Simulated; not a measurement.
The reference is Mg in the hcp (Mg type) structure (space group P6_3/mmc, No. 194; a = 3.1952 Å, c = 5.1966 Å; relaxed with 0.1 eV smearing). Axes: x lies along a and z along c of the hexagonal cell.

All numbers come from PBE, no SOC.

Strains are applied to the cell and any free atomic positions relax.

One change was made to it. Results:

```tsv
quantity	base	after
band gap	zero	zero
pressure (mean of the normal stresses, compression positive)	0.0 GPa	0.0 GPa
energy relative to the base (free energy F)	0 meV/atom	0.0 meV/atom
```

Which change produced these results?
(A) tensor shear ε_xz = +1.71 %
(B) tensor shear ε_xz = +2.00 %
(C) tensor shear ε_xz = +0.29 %

C, tensor shear ε_xz = +0.29 %. For comparison, the energy relative to the base in the other runs: tensor shear ε_xz = +1.71 % gives +1.5 meV/atom; tensor shear ε_xz = +2.00 % gives +2.0 meV/atom.

Whether these cells are dynamically stable was not tested.
